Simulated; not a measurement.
**Cd(S,Se): Cd₂SSe**

A 16-atom cell of Cd(S,Se) started in the zinc blende structure, site fractions S 0.500, Se 0.500, short-range order -0.33 among the nearest mixed sites of the first mixed sublattice (0 is random, a negative value favours unlike neighbours), space group P-4m2 at the end, an ordered arrangement that its symmetry holds.

The mixing enthalpy is taken against the end members in the zinc blende type (which need not be the stable form of CdS and CdSe), relaxed in the same cell and mesh.

Computed with PBE (plane waves to 420 eV, PAW). No spin–orbit coupling; PBE gaps are too small against experiment. Its k-point mesh 4×4×4, Fermi–Dirac width 0.01 eV.

```
Quantity                                                                                                Value
----------------------------------------------------------  -------------------------------------------------
volume per atom                                                                                      27.83 Å³
Cd–Se bonds (within 1.22 times the sum of covalent radii)        2.667 Å on average, from 2.667 to 2.667 (16)
Cd–S bonds (within 1.22 times the sum of covalent radii)         2.583 Å on average, from 2.583 to 2.583 (16)
mixing enthalpy per site of the mixed sublattice                                                       12 meV
departure of the mean lattice parameter from Vegard's line  under 0.15 %, inside the noise of the relaxations
PBE gap over the mesh and listed points off it                                                        0.71 eV
gap bowing from this cell (PBE)                                                                        0.2 eV
```

```yaml
crystal:
  lattice:
    - [0.00000, 6.06047, 6.06080]
    - [6.06080, 0.00000, 6.06080]
    - [6.06080, 6.06047, 0.00000]
  atoms:
    - { symbol: Cd, position: [0.99398, 0.00602, 0.99398] }
    - { symbol: Cd, position: [0.00602, 0.99398, 0.50602] }
    - { symbol: Cd, position: [0.99398, 0.50602, 0.99398] }
    - { symbol: Cd, position: [0.00602, 0.49398, 0.50602] }
    - { symbol: Cd, position: [0.50602, 0.99398, 0.00602] }
    - { symbol: Cd, position: [0.49398, 0.00602, 0.49398] }
    - { symbol: Cd, position: [0.50602, 0.49398, 0.00602] }
    - { symbol: Cd, position: [0.49398, 0.50602, 0.49398] }
    - { symbol: Se, position: [0.12500, 0.12500, 0.12500] }
    - { symbol: S, position: [0.12500, 0.12500, 0.62500] }
    - { symbol: Se, position: [0.12500, 0.62500, 0.12500] }
    - { symbol: S, position: [0.12500, 0.62500, 0.62500] }
    - { symbol: S, position: [0.62500, 0.12500, 0.12500] }
    - { symbol: Se, position: [0.62500, 0.12500, 0.62500] }
    - { symbol: S, position: [0.62500, 0.62500, 0.12500] }
    - { symbol: Se, position: [0.62500, 0.62500, 0.62500] }
```
